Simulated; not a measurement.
Consider CuI in the zinc blende structure (space group F-43m, No. 216; a = 5.939 Å).

Perturbation: full substitution Cu → B; the structure is relaxed again.

Levels (PAW): PBEsol (420 eV, without spin-orbit coupling); r2SCAN (500 eV, without spin-orbit coupling).

The geometry is relaxed with PBEsol.

* **PBEsol gap character**: absent
* **PBEsol band gap**: zero
* **PBEsol pressure**: 0.0 GPa

With r2SCAN at the same geometry, the gap character becomes indirect, W → X (PBEsol: absent); the band gap changes from zero to 0.15 eV; the electron mass amounts to 1.7 mₑ along k, 0.42 mₑ across (at X); the pressure goes from zero to 2.1 GPa.

Single points use the geometry relaxed with PBEsol. Their cutoffs differ, which shifts pressures a little. With I present, leaving out spin-orbit coupling can change the band edges. Effective masses come from finite differences of ±0.01 Å⁻¹. Along k means along the line from Γ to the band edge. No phonon test of stability was made. As relaxed here, BI is a hypothetical phase, not in the database extracts checked. The final runs are not spin-polarised. The zero or small gap of BI can change with the level of theory.
